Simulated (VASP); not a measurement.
## SnTe: stress against strain

SnTe (rock salt, Fm-3m, 32.836 Å³/atom at rest, cube axes along x, y and z) under an equal strain ε along x and y, with z held. PBE in VASP (plane waves, PAW), 480 eV, 8×8×8 Γ-centred mesh, Gaussian smearing 0.05 eV; ions are relaxed within the symmetry of each cell. Stress is positive for a compressed cell.

Here s stands for strain and y for stress xx.

```
strain (%)  stress xx (GPa)
----------  ---------------
-3.00                     ?
-1.50                  2.04
-1.00                  1.36
-0.50                  0.73
0.00                   0.12
0.50                  -0.45
1.00                  -0.99
1.50                  -1.49
```

Taking a straight line for y over the 7 complete rows: Means: s 0, y 0.189. About the means, the sum of products is -8.2350 and the sum of squares of s is 7.0000; the slope is their ratio. Least squares gives y = 0.189 - 1.1764·s. Residuals (row less fit): 0.086, -0.005, -0.047, -0.069, -0.051, -0.003, 0.086; standard error 0.070 (degrees of freedom: 5). The slope gives the elastic constants C11 + C12 = 118 ± 3 GPa.

Problem. Predict the withheld y at s = -3.00 from the fit, and compare with the calculation.

Solution. y = 0.189 - 1.1764 × (-3.0) = 3.718 GPa. The calculation gives 4.38 GPa, 0.662 GPa above the prediction (11.3 % of the range of y in the table). The row lies outside the fitted rows, so this is an extrapolation. From the scatter of the fitted rows alone, a prediction at this place has a standard error of 0.109 GPa, so the miss is 6.1 times that.

One order more, fitted to all 13 runs of the series, follows each within 0.04, so the miss is the next term of a smooth law. This level leaves no gap over 0.05 eV at strain -1.00, -0.50, 0.00, where the mesh may be coarse. SnTe stands in this structure, which distorts at low temperature. Rows are the converged runs of the series near zero and its far end; series whose fitted rows scatter by over a few per cent of the range, as at a crossing or softening among them, aren't shown in this form. Most that stay on the fit to the last digits aren't either.
